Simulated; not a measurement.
## Li2S: band gap against strain

Li2S (antifluorite, Fm-3m, 15.479 Å³/atom at rest, cube axes along x, y and z) under an equal strain ε along all three axes. PBE in a plane-wave DFT program (PAW, default set), 420 eV, 10×10×10 Γ-centred mesh, Fermi-Dirac smearing 0.05 eV; ions are relaxed within the symmetry of each cell. Gaps are the smallest over the k-mesh and a band path, without spin-orbit coupling; in all rows the valence edge lies at Γ and the conduction edge at about 1.1 Å⁻¹ from Γ.

Here s stands for strain and Eg for gap.

| strain (%) | gap (eV) |
|---|---|
| -1.50 | 3.36 |
| -1.00 | 3.37 |
| -0.50 | 3.38 |
| 0.00 | 3.39 |
| 0.50 | 3.40 |
| 1.00 | 3.41 |
| 1.50 | 3.42 |
| 3.00 | ? |

Using a straight line, estimate the missing Eg at s = 3.00 from the other rows, showing the fit.

Means: s 0, Eg 3.390. About the means, the sum of products is 0.14000 and the sum of squares of s is 7.0000; the slope is their ratio. Least squares gives Eg = 3.390 + 0.0200·s. Residuals (row less fit): 0.000, 0.000, 0.000, 0.000, 0.000, 0.000, 0.000; standard error 0.000 (degrees of freedom: 5). Over these rows the gap moves by 2.0 ± 0.1 eV per unit strain, or 0.67 eV per unit of ln V. At the withheld row, Eg = 3.390 + 0.0200 × 3.0 = 3.450 eV. The calculation gives 3.44 eV, 0.010 eV below the prediction (12.5 % of the range of Eg, this row included). The row lies outside the fitted rows, so this is an extrapolation. The fitted rows scatter only by rounding.

Other structures, which can take over under pressure, weren't tried. Rows are the converged runs of the series near zero and its far end; series whose fitted rows scatter by over a few per cent of the range, as at a crossing or softening among them, aren't shown in this form. Most that stay on the fit to the last digits aren't either.
